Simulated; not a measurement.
Consider Au in the fcc (Cu type) structure (space group Fm-3m, No. 225; a = 4.125 Å; relaxed with 0.1 eV smearing). Axes: x, y, z lie along the cube axes.

Calculations: r2SCAN, no spin-orbit coupling.

The change: a pure shear with ε_xy = ε_yx = 0.0143, atoms relaxed at fixed cell.

What happens to the stress?

The stress (xx, yy, zz, yz, xz, xy; compression positive) amounts to (0.2, 0.2, 0.0, 0.0, 0.0, -0.7) GPa.

Estimate the effect on the energy relative to the base.

The energy grows by 0.9 meV/atom.

The cells carry an imposed strain or load. No phonon test of stability was made.
